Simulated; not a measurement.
Worked example: relaxation of the atoms of Ag₂O₂Ni (R-3m, 5 atoms in the cell).

Method of the run: r2SCAN+U, default PAW files made with PBE (plane waves).

```xyz
5
Lattice="1.4574 0.8415 8.0307 -1.4574 0.8415 8.0307 0.0000 -1.6829 8.0307" Properties=species:S:1:pos:R:3 pbc="T T T"
Ag     0.0000     0.0000     5.1485
Ag     0.0000     0.0000    18.9435
O      0.0000     0.0000     9.0634
O      0.0000     0.0000    15.0286
Ni     0.0000     0.0000     0.0000
```
Moments meant for the start (each program seeds them in its own way; μB, in the order of the atoms Ag Ag O O Ni): 0.0 0.0 0.0 0.0 2.0.

Reference input (self-consistent single point, DFT, r2SCAN+U, plane waves, default PAW files made with PBE): basis.ecutwfc = 36.7 Ry; kpoints.mp_grid.grid = 7 7 7; hamiltonian.xc = r2scan; hamiltonian.pseudopotentials = {kind: paw} (the program's default PAW files); hamiltonian.hubbard.sites = [{species: Ni, l: d, u_eff: 6.2}] eV; magnetization.spin_polarized = true; scf.occupations.method = fermi_dirac; scf.occupations.width = 0.0073 Ry. This run's input differs from it in these lines:

```diff
@@ -23,2 +23,3 @@
   occupations: { method: fermi_dirac, width: 0.0073 Ry }
+relax: {}
 output:
```

Log, with long lists cut:

```
   [... SCF lines of the steps left out ...]
relax step   1: F+E_penalty+E_count = -22186.48121840 eV  Δ(F+E_penalty+E_count) = +0.000e0 eV  max|allowed force component| = 1.338e0 eV/Å  Δτ_max = 0.0000 Å  (24 SCF iters, dr2 threshold 2.50e-6 eV, accepted)
relax step   2: F+E_penalty+E_count = -22186.58761146 eV  Δ(F+E_penalty+E_count) = -1.064e-1 eV  max|allowed force component| = 8.330e-1 eV/Å  Δτ_max = 0.0401 Å  (9 SCF iters, dr2 threshold 1.00e-4 eV, accepted)
relax step   3: F+E_penalty+E_count = -22186.63381612 eV  Δ(F+E_penalty+E_count) = -4.620e-2 eV  max|allowed force component| = 3.536e-1 eV/Å  Δτ_max = 0.1088 Å  (9 SCF iters, dr2 threshold 4.34e-5 eV, accepted)
relax step   4: F+E_penalty+E_count = -22186.65229039 eV  Δ(F+E_penalty+E_count) = -1.847e-2 eV  max|allowed force component| = 1.206e-2 eV/Å  Δτ_max = 0.0353 Å  (7 SCF iters, dr2 threshold 2.25e-5 eV, accepted)
relax step   5: F+E_penalty+E_count = -22186.65229372 eV  Δ(F+E_penalty+E_count) = -3.331e-6 eV  max|allowed force component| = 1.168e-2 eV/Å  Δτ_max = 0.0000 Å  (6 SCF iters, accepted)
relax step   6: F+E_penalty+E_count = -22186.65231495 eV  Δ(F+E_penalty+E_count) = -2.123e-5 eV  max|allowed force component| = 1.272e-4 eV/Å  Δτ_max = 0.0013 Å  (7 SCF iters, accepted)
Crystal: 5 atoms, lattice volume = 59.092 Å³
iter 1 solved again at ethr=2.36e-11 eV; its pass at ethr=3.10e-3 eV (dr2=1.61e-8 eV) is discarded
SCF iter   1: F=—  HF=-22186.652315 eV  |F-HF|=—  |Δ(HF+E_count)|=         —  Δρ=3.82e-6 (↑3.82e-6 ↓3.80e-6)  dr2=1.61e-8  dr2_τ=5.34e-10  dr2_m=8.49e-10  M=1.441 μB ∫|m|=2.143 μB  β_m=1.00  ethr=2.36e-11  ⟨swp⟩=1.0  Hψ=11269  notcnv=0
preconditioner: auto → Kerker (q_TF=auto, 2.793 Å⁻¹)
spin=Collinear: Kerker preconditioning applied to the charge; magnetization (m = ρ↑ − ρ↓) channel mixes plain (no charge-response kernel on spin).
   [... lines left out ...]
Absolute magnetization: 2.1415 μB (∫|ρ↑−ρ↓|, with the PAW one-centre terms)
Free energy (F): -22186.652315 eV
Fermi energy:    14.255716 eV
Crystal: 5 atoms, lattice volume = 59.092 Å³
preconditioner: auto → Kerker (q_TF=auto, 2.793 Å⁻¹)
spin=Collinear: Kerker preconditioning applied to the charge; magnetization (m = ρ↑ − ρ↓) channel mixes plain (no charge-response kernel on spin).
spin-set hold released at iteration 15 (site moments contracting)
Crystal: 5 atoms, lattice volume = 59.092 Å³
preconditioner: auto → Kerker (q_TF=auto, 2.793 Å⁻¹)
spin=Collinear: Kerker preconditioning applied to the charge; magnetization (m = ρ↑ − ρ↓) channel mixes plain (no charge-response kernel on spin).
   [... lines left out ...]
    - { symbol: Ag, position: [0.7851727628733445, 0.7851727628733445, 0.7851727628733445] }
    - { symbol: O, position: [0.3811329664345294, 0.3811329664345294, 0.3811329664345294] }
    - { symbol: O, position: [0.6188670335654705, 0.6188670335654705, 0.6188670335654705] }
    - { symbol: Ni, position: [2.304132032505631e-19, 2.3041320325056343e-19, 2.304132032505635e-19] }
```

The run converged. 

Summary of the result:
- Free energy E − TS (on the zero of these files): -22186.6523 eV
- Fermi level (on the code's own zero): 14.26 eV
- Pressure: 2.90 GPa
- Size of the cell's spin moment: 1.44 μB
- Hubbard energy: 0.912 eV
- Relaxation steps: 6

The starting cell comes from a database of published, mostly measured structures (it also holds non-ambient and calculated ones), without a prior relaxation at this level. With one magnetic atom in the cell only a parallel order is possible. With U or open f shells several self-consistent states can exist. The relaxation keeps the symmetry of its start, so its end need not be a minimum. The program's pressure includes its estimate of the finite-basis (Pulay) stress. The cutoff lies below the one recommended for these files.

These are the values that this program gave, and no reference: magnets with a U can end in a higher state.

Cost on one core of a shared machine: roughly 4 min.

Keys are those of the program.
